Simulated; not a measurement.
# How the band gap of CaF2 (Pnma, No. 62, 12 atoms in the cell; start mp-10464; the cotunnite-type high-pressure phase, here relaxed at zero pressure, not the fluorite phase stable at ambient conditions) moves with the method

No measured value is used here.

```json
[
 {"level (code)": "LDA", "value (eV)": "7.58 (direct)"},
 {"level (code)": "PBEsol", "value (eV)": "7.71 (direct)"},
 {"level (code)": "r²SCAN", "value (eV)": "8.80 (direct)"},
 {"level (code)": "HSE06", "value (eV)": "10.09 (direct)"},
 {"level (code)": "PBE0", "value (eV)": "10.85 (direct)"},
 {"level (code)": "G0W0@PBEsol", "value (eV)": "11.58 ± 0.05 (direct)"},
 {"level (code)": "G0W0@PBEsol+SOC", "value (eV)": "11.57 ± 0.05"}
]
```

Computed values are for a static lattice.  A ± on a computed value is a rough bar: the spread of its extrapolation, a floor set from checks against published values, or a statistical error. G0W0@PBEsol+SOC: spin–orbit coupling enters as the shift of the gap found with a semilocal functional. Values are at the PBEsol cell. Cutoffs and k meshes differ between the levels. The program's density-functional and Hartree–Fock values are scalar-relativistic unless marked +SOC, with PAW data made under PBE.

A start named mp-… is a Materials Project structure, which need not be a measured phase.

The program is a quantum-chemistry and plane-wave code.
